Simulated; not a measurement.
System: Al₂O₃ (model structure, started from the Al2S3 type, Amm2, No. 38, 10 atoms in the cell). Method: HSE06 (PAW).

Numerical settings: plane-wave cutoff 460 eV, 6×6×6 k mesh, Fermi–Dirac smearing 0.01 eV, scalar-relativistic PAW data made under PBE.

Cell (relaxed with PBEsol):

```yaml
crystal:
  lattice:
    - [5.02103, -2.66311, 0.04851]
    - [5.02103, 2.66311, 0.04851]
    - [-3.21855, 0.00000, 4.63810]
  atoms:
    - { symbol: Al, position: [0.08825, 0.08825, 0.57156] }
    - { symbol: Al, position: [0.08825, 0.08825, 0.07156] }
    - { symbol: Al, position: [0.74319, 0.74319, 0.47650] }
    - { symbol: Al, position: [0.74319, 0.74319, 0.97650] }
    - { symbol: O, position: [0.90521, 0.35280, 0.86232] }
    - { symbol: O, position: [0.35280, 0.90521, 0.36232] }
    - { symbol: O, position: [0.86904, 0.86904, 0.85235] }
    - { symbol: O, position: [0.86904, 0.86904, 0.35235] }
    - { symbol: O, position: [0.35281, 0.90521, 0.86231] }
    - { symbol: O, position: [0.90521, 0.35281, 0.36231] }
```

Task: What does this level give for the band gap?

Result: 
- band gap = 5.78 eV (on the SCF k mesh) (both edges at Γ of this cell, which is the primitive cell doubled along the third vector; by zone folding, the gap can be indirect in the primitive cell)

Note: the relaxation could raise the start's symmetry but not lower it, so the cell can be a saddle point; cell and atoms aren't relaxed at this level (largest force component 0.11 eV/Å, pressure -1.8 GPa).

Computed values are for the static lattice.

The result took around 20 core-minutes (rough).

A model structure was made by putting elements into a prototype or built by hand; it is no filed structure, need not be a known phase, and can be a saddle point held by its symmetry.

The program is an electronic-structure code.
